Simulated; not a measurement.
Start from Sc in the hcp (Mg type) structure (space group P6_3/mmc, No. 194; a = 3.3295 Å, c = 5.1917 Å).

Computed with r2SCAN, without spin-orbit coupling.

For the base:

* **c/a ratio**: 1.559
* **Lattice parameter a**: 3.329 Å

Now apply this change: full substitution Sc → Ti, then cell and atoms are relaxed.

Tabulated Pauling electronegativity and covalent radius: Sc 1.36, 1.70 Å; Ti 1.54, 1.60 Å.

How does this affect the c/a ratio?

The c/a ratio goes up by 0.020 to 1.579.

How does this affect the lattice parameter a?

The lattice parameter a falls by 0.3936 Å, from 3.329 Å to 2.936 Å.

No phonon test of stability was made. All final runs are without spin polarisation.
